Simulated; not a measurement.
The parent structure is MgB₂ (space group P6/mmm, No. 191; a = 3.075 Å, c = 3.525 Å; relaxed with 0.1 eV smearing). Axes: x lies along a and z along c of the hexagonal cell.

Calculations: PBE, PAW, 420 eV (no spin-orbit coupling).

Strains are applied to the cell and any free atomic positions relax.

One change was made to it. Results:

The shortest interatomic distance remains 1.776 Å; the pressure (mean of the normal stresses, compression positive) is still 0.0 GPa; the energy hardly moves.

Q: Which of these changes matches the shifts?
A. tensor shear ε_xz = +1.43 %
B. tensor shear ε_xz = +0.57 %
C. tensor shear ε_xz = +2.00 %

A: B, tensor shear ε_xz = +0.57 %. For comparison, the energy relative to the base in the other runs: tensor shear ε_xz = +1.43 % gives +1.8 meV/atom; tensor shear ε_xz = +2.00 % gives +3.5 meV/atom.

Stability against distortions was not tested. All final runs are without spin polarisation.
